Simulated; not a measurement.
Start of a relaxation of wurtzite AlN strained to wurtzite GaN (strained as in a stack):

```yaml
crystal:
  lattice:
    - [3.21848, 0.00000, 0.00000]
    - [-1.60924, 2.78728, 0.00000]
    - [0.00000, 0.00000, 4.94746]
  atoms:
    - { symbol: Al, position: [0.66667, 0.33333, 0.49723] }
    - { symbol: Al, position: [0.33333, 0.66667, 0.99723] }
    - { symbol: N, position: [0.66667, 0.33333, 0.87877] }
    - { symbol: N, position: [0.33333, 0.66667, 0.37877] }
```

Computed with PBE (plane waves to 420 eV, PAW). Scalar-relativistic, without spin–orbit coupling. Its k-point mesh 10×10×6, Fermi–Dirac width 0.01 eV.

Held fixed: cell quantities a, b, gamma; free forces relaxed under 0.02 eV/Å.

Question: What does it relax into, and how much energy is released?

Answer: The energy falls by 0.015 eV, and the end has space group P6_3mc, which the start had and the run cannot lower.

```yaml
crystal:
  lattice:
    - [3.21848, 0.00000, 0.00000]
    - [-1.60924, 2.78728, 0.00000]
    - [0.00000, 0.00000, 4.93373]
  atoms:
    - { symbol: Al, position: [0.66667, 0.33333, 0.49333] }
    - { symbol: Al, position: [0.33333, 0.66667, 0.99333] }
    - { symbol: N, position: [0.66667, 0.33333, 0.88267] }
    - { symbol: N, position: [0.33333, 0.66667, 0.38267] }
```
